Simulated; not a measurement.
Sc on the Al site in fcc Al (start: the Al site; 108-site cell, 4×4×4 shifted sampling), impurity bounded by its compound with the host (Δμ(Al) = 0.00 eV, Δμ(Sc) = -1.81 eV, bounded by Al3Sc (Pm-3m); only phases computed here count, gases as isolated molecules at 0 K). Level of theory: PBE, PAW (plane waves to 420 eV). In charge state 0 (not spin-polarised) the formation energy is 0.75 eV. The crystal has 6.06 × 10^22 Al sites per cm³.

Problem. Estimate the equilibrium concentration at 1100 K in the dilute limit, leaving out vibrational entropy and degeneracy. Real aluminium is already molten at this temperature, so treat the solid as a hypothetical, superheated crystal.

Solution. kT = 0.0948 eV; c = N exp(−E_f / kT) = 6.06 × 10^22 × exp(−7.9) ≈ 2 × 10^19 cm^-3. An error of 0.2 eV in E_f moves this by a factor of 8.
